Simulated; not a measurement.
We consider wurtzite ZnTe (metastable phase), described by PBE+SOC (PAW).

Settings: plane-wave cutoff 520 eV, 12×12×6 k mesh (along the axes of the cell as run), Fermi–Dirac smearing 0.01 eV, PAW data made under PBE.

Shape and atoms are relaxed at each volume.

Pressure at four volumes; x = ln(V/29.566 Å³). One pressure is withheld.

```csv
V (Å³/atom),x,P (GPa)
28.383,-0.0408,?
28.974,-0.0202,0.88
29.566,0.0000,-0.02
30.748,0.0392,-1.53
```

**Question.** Pass a parabola P(x) through the three rows shown, estimate the bulk modulus and its pressure derivative near zero pressure, and predict the withheld pressure.

**Answer.** Slopes between the rows: (-0.02 − (0.88))/(0.0000 − (-0.0202)) = -44.55 and (-1.53 − (-0.02))/(0.0392 − (0.0000)) = -38.52 GPa. Their difference over the span 0.0594 is c = 6.03/0.0594 = 101.5 GPa, so P(x) = 0.88 + (-44.55)(x − (-0.0202)) + 101.5 (x − (-0.0202))(x − (0.0000)). At the middle row B = −dP/dx = −[-44.55 + 101.5 × 0.0202] = 42.5 GPa, and B′ = dB/dP = 2c/B = 4.8. At x = -0.0408 the parabola gives 1.88 GPa; the run gives 1.88 GPa. The Birch–Murnaghan fit to the energies at all volumes has B0 = 42.4 GPa and B′ = 4.7.

Note: the volume lies 7 % above that of the published cell; the bulk modulus comes from volumes at which shape and atoms were relaxed.
